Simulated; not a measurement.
Start from CdF$_{2}$ in the fluorite structure (space group Fm-3m, No. 225; a = 5.4815 Å).

(Cell as relaxed with PBE.)

Levels (PAW): PBE (420 eV, no SOC); r2SCAN (500 eV, without spin-orbit coupling).

Each level relaxes its own structure.

```tsv
base	PBE	r2SCAN
volume per atom	13.73 Å³	13.04 Å³
lattice parameter a	5.481 Å	5.388 Å
band gap	2.92 eV	3.79 eV
```

Now apply this change: every Cd is replaced by Bi; the structure is relaxed again.

```
quantity                           PBE   r2SCAN
-----------------------------  -------  -------
band gap                          zero     zero
shortest interatomic distance  2.592 Å  2.563 Å
```

PBE's shortest interatomic distance lies 0.029 Å above r2SCAN's (1.1 %); the two agree on the band gap. Neither level is exact; r2SCAN is the comparison here, not a measurement.

Other magnetic orders were not ruled out. Stability against distortions was not tested. As relaxed here, BiF2 is a hypothetical phase, not in the database extracts checked. Spin-polarised in the final run: r2SCAN BiF2, which ends with a moment of 0.51 μB per cell; the other runs are not. An odd electron count without spin: PBE BiF2, so the difference in distance is between a non-magnetic and a magnetic state as well as between functionals.
